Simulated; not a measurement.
A structure of Zr-slab on WSe2 (a run towards one local minimum of the spacing) (WSe2 trigonal-prismatic (1H); facing atoms over hollows or bridges; layers strained to one cell) off equilibrium:

```xyz
7
Lattice="3.2855 0.0000 0.0000 -1.6427 2.8453 0.0000 0.0000 0.0000 31.9400" Properties=species:S:1:pos:R:3 pbc="T T T"
Se     1.6427     0.9484     9.0000
W      0.0000     1.8969    10.6800
Se     1.6427     0.9484    12.3600
Zr     0.0000     1.8969    15.2600
Zr     0.0000     0.0000    17.8200
Zr     0.0000     1.8969    20.3800
Zr     0.0000     0.0000    22.9400
```

These are PBE+D3(BJ) (plane waves to 420 eV, PAW) values and carry that method's errors. No spin–orbit coupling. Its k-point mesh 15×15×1, Fermi–Dirac width 0.05 eV. A dipole correction is on.

Q: What forces act on the atoms (eV/Å, in the order given)?

A: 
| atom | Fx | Fy | Fz |
|---|---|---|---|
| Se1 | 0.000 | 0.000 | -0.189 |
| W2 | 0.000 | 0.000 | -0.179 |
| Se3 | 0.000 | 0.000 | 0.879 |
| Zr4 | 0.000 | 0.000 | 0.084 |
| Zr5 | 0.000 | 0.000 | -0.537 |
| Zr6 | 0.000 | 0.000 | 0.608 |
| Zr7 | 0.000 | 0.000 | -0.667 |
